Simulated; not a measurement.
Response to strain in ZrO2

Base system: ZrO₂ (space group Pca2_1, No. 29; a = 5.257 Å, b = 5.050 Å, c = 5.070 Å). Axes: x, y, z lie along a, b, c of the conventional cell.

Strains are applied to the cell and any free atomic positions relax; under biaxial strain the out-of-plane vector relaxes too.

Method: PBEsol, spin-orbit coupling left out.

Notes on the quantities. energy relative to the base: free energy F.

| case | energy relative to the base | band gap | shortest interatomic distance |
|---|---|---|---|
| base | 0 meV/atom | 3.86 eV | 2.035 Å |
| biaxial strain −0.79 %, plane normal [001], relaxed out of plane | +2.0 meV/atom | 3.86 eV | 2.028 Å |
| biaxial strain +0.35 %, plane normal [001], relaxed out of plane | +0.4 meV/atom | 3.86 eV | 2.038 Å |
| isotropic strain +1.13 % | +8.1 meV/atom | 3.80 eV | 2.048 Å |
| uniaxial strain ε_zz = +5.85 % | +43 meV/atom | 3.56 eV | 2.043 Å |
| tensor shear ε_xz = −3.84 % | +17 meV/atom | 3.80 eV | 2.023 Å |
| tensor shear ε_xy = +0.41 % | +0.3 meV/atom | 3.86 eV | 2.032 Å |
| tensor shear ε_xz = −2.85 % | +9.6 meV/atom | 3.80 eV | 2.029 Å |

Gaps are read on the SCF mesh and a high-symmetry path. Stability against distortions was not tested. This is not the structure that ZrO2 has at room temperature and ambient pressure.
